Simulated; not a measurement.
Consider AlRu in the CsCl type structure (space group Pm-3m, No. 221; a = 2.983 Å; relaxed with 0.1 eV smearing).

Structures relaxed with DFT with r2SCAN, PAW potentials and a 500 eV plane-wave cutoff, no spin-orbit coupling.

Base:

Simulated powder pattern, Cu Kα1, λ = 1.54056 Å (kinematic, ideal powder, no thermal factors, no anomalous dispersion; the 8 strongest lines at most, above 2 %, up to 2θ = 90°):

| 2θ (°) | I/Imax (%) | hkl |
|---|---|---|
| 29.93 | 47 | (100) |
| 42.84 | 100 | (110) |
| 53.13 | 12 | (111) |
| 62.18 | 16 | (200) |
| 70.53 | 15 | (210) |
| 78.47 | 32 | (211) |

The change: an isotropic linear strain of −5.14 %, atoms relaxed at fixed cell.

After the change:

Simulated powder pattern, Cu Kα1, λ = 1.54056 Å (kinematic, ideal powder, no thermal factors, no anomalous dispersion; the 8 strongest lines at most, above 2 %, up to 2θ = 90°):

| 2θ (°) | I/Imax (%) | hkl |
|---|---|---|
| 31.59 | 48 | (100) |
| 45.28 | 100 | (110) |
| 56.26 | 12 | (111) |
| 65.97 | 16 | (200) |
| 74.99 | 15 | (210) |
| 83.63 | 32 | (211) |

The indices refer to the base's conventional cell; one index is shown for lines that coincide.

Stability against distortions was not tested. The final runs are not spin-polarised.
